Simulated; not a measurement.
Start from Lu in the hcp (Mg type) structure (space group P6_3/mmc, No. 194; a = 3.443 Å, c = 5.367 Å; relaxed with 0.1 eV smearing). Axes: x lies along a and z along c of the hexagonal cell.

Computed with PBEsol, no SOC.

It is then changed as follows: an isotropic linear strain of −3.00 %; the atoms relax in the strained cell.

Q: Predict the stress tensor and what it implies for the stiffness.

A: Stress of the strained cell less that of the base (GPa, compression positive):
```
    5.3     0.0     0.0
    0.0     5.3     0.0
    0.0     0.0     5.3
```

Then B = −ΔP/(ΔV/V₀) with ΔV/V₀ = -0.0873 gives secant stiffness values (nonlinear terms included at this strain): B (at held cell shape, above the free-shape value) ≈ 60 GPa.

As a check, the harmonic strain energy −½ V₀ Δσ:ε is 41 meV/atom; the computed energy rise is 37 meV/atom.

Stability against distortions was not tested.
